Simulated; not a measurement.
System: BaTiO₃ (model structure, started from the LiNbO3 type, R3m, No. 160, 10 atoms in the cell). Method: PBEsol (plane waves, PAW).

Run with plane-wave cutoff 500 eV, 8×8×8 k mesh, Fermi–Dirac smearing 0.05 eV, no spin polarisation, scalar-relativistic PAW data made under PBE.

Cell (relaxed at this level):

```xyz
10
Lattice="2.8172 1.6265 4.6172 -2.8172 1.6265 4.6172 0.0000 -3.2530 4.6172" Properties=species:S:1:pos:R:3 pbc="T T T"
Ba     0.0000     0.0000     3.6457
Ba     0.0000     0.0000    10.5715
Ti     0.0000     0.0000     0.2587
Ti     0.0000     0.0000     7.1845
O      1.4264     0.8235     5.8565
O     -1.4264     0.8235     5.8565
O      0.0000    -1.6471     5.8565
O      0.0000     1.6059     8.1651
O     -1.3908    -0.8030     8.1651
O      1.3908    -0.8030     8.1651
```

Give the computed band gap.


- band gap = 2.32 eV (on the SCF k mesh)

Note: the relaxation could raise the start's symmetry but not lower it, so the cell can be a saddle point.

Spin–orbit coupling is not included.

Computed values are for the static lattice.

A model structure was made by putting elements into a prototype or built by hand; it is no filed structure, need not be a known phase, and can be a saddle point held by its symmetry.
